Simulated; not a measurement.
The reference is Na$_{2}$S in the anti-CdI2 type structure (space group P-3m1, No. 164; a = 4.2966 Å, c = 4.0641 Å).

Calculations: PBEsol-D3(BJ), no spin-orbit coupling.

Before the change:

Electron mass: 0.19, 0.26, 0.26 mₑ
Density: 1.99 g/cm³

Perturbation: full substitution Na → Cs; the structure is relaxed again.

Tabulated Pauling electronegativity and covalent radius: Na 0.93, 1.66 Å; Cs 0.79, 2.44 Å.

Task: Predict the new electron mass.

Result: The electron mass (principal values) changes from 0.19, 0.26, 0.26 mₑ to 0.30, 0.30, 0.35 mₑ.

Task: How does this affect the density?

Result: The density rises by 2.05 g/cm³, from 1.99 g/cm³ to 4.04 g/cm³.

Masses are band curvatures over ±0.01 Å⁻¹ around the edge. One number stands for values within 4 % of each other. Swap products start from the parent's structure and symmetry; they can be hypothetical, and stability was not tested. Na2S in this structure type is a model phase that may not exist.
